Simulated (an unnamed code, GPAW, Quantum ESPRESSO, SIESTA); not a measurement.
## Code comparison for Li₂Mg (Cmcm, 6 atoms in the cell)

Self-consistent single point.

```yaml
crystal:
  lattice:
    - [1.64532, -7.42299, 0.00000]
    - [1.64532, 7.42299, 0.00000]
    - [0.00000, 0.00000, 4.90307]
  atoms:
    - { symbol: Li, position: [0.59219, 0.40781, 0.75000] }
    - { symbol: Li, position: [0.40781, 0.59219, 0.25000] }
    - { symbol: Li, position: [0.25318, 0.74682, 0.75000] }
    - { symbol: Li, position: [0.74682, 0.25318, 0.25000] }
    - { symbol: Mg, position: [0.92304, 0.07696, 0.75000] }
    - { symbol: Mg, position: [0.07696, 0.92304, 0.25000] }
```

Shared settings, as the unnamed code writes them: kpoints.mp_grid.grid = 8 8 6; scf.occupations.method = fermi_dirac; scf.occupations.width = 0.136 eV. Potentials and cutoffs stand in the table.

| code | model | pressure (GPa) | largest force (eV/Å) | cutoff |
|---|---|---|---|---|
| unnamed code | LDA (PW92), PAW files made with PBE | -1.08 | 0.062 | default |
| SIESTA | LDA PW92, numerical atomic orbitals DZP, PseudoDojo LDA standard norm-conserving potentials (rewritten from UPF to PSML) | -0.67 | 0.037 | grid 350 Ry |
| GPAW | LDA (Perdew-Wang 92), GPAW PAW datasets LDA (gpaw-data 1.0.1) | -0.95 | 0.062 | 800 eV |
| Quantum ESPRESSO | LDA (PZ), GBRV 1.5 ultrasoft (LDA) pseudopotentials | -1.08 | 0.062 | 40 Ry |

Size of the force on each atom (eV/Å): Sizes of forces hide their directions.

```
code                Li1    Li2    Li3    Li4    Mg5    Mg6
----------------  -----  -----  -----  -----  -----  -----
unnamed           0.062  0.062  0.014  0.014  0.003  0.003
SIESTA            0.037  0.037  0.037  0.037  0.034  0.034
GPAW              0.062  0.062  0.014  0.014  0.004  0.004
Quantum ESPRESSO  0.062  0.062  0.014  0.014  0.002  0.002
```

The spread over the programs that give each value: pressure within 0.41 GPa; largest force within 0.025 eV/Å.

SIESTA uses small atom-centred bases, whose incompleteness enters pressures, forces and empty levels differently from a plane-wave cutoff. The unnamed code's pressure is given at a fixed set of plane waves, as the other plane-wave codes print theirs. The same LDA comes in different parametrisations, which differ slightly.

The starting cell comes from a database of computed structures (which also holds hypothetical and non-ambient phases and stackings), without a prior relaxation at this level.

Keys are those of the unnamed code.
